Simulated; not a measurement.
The parent structure is CsPbCl$_{3}$ in the cubic perovskite structure (space group Pm-3m, No. 221; a = 5.736 Å). Axes: x, y, z lie along the cube axes.

The values are results of PBE/PAW, spin-orbit coupling left out, not measurements.

For the base:

- Band gap: 2.21 eV

Modification: uniaxial strain ε_zz = +1.80 %, all other strain components held at zero, atoms relaxed at fixed cell.

Task: How does this affect the band gap, electron mass and energy relative to the base?

Result: The band gap drops by 0.02 eV to 2.19 eV; the electron mass is 0.13 mₑ along z, 0.94 mₑ across (at R); the energy rises by 1.7 meV/atom.

With Pb present, leaving out spin-orbit coupling can change the band edges. Masses are band curvatures over ±0.01 Å⁻¹ around the edge. Stability against distortions was not tested. Many cubic perovskites are stable only at high temperature; tilts and polar distortions were not tested. This is not the structure that CsPbCl3 has at room temperature and ambient pressure.
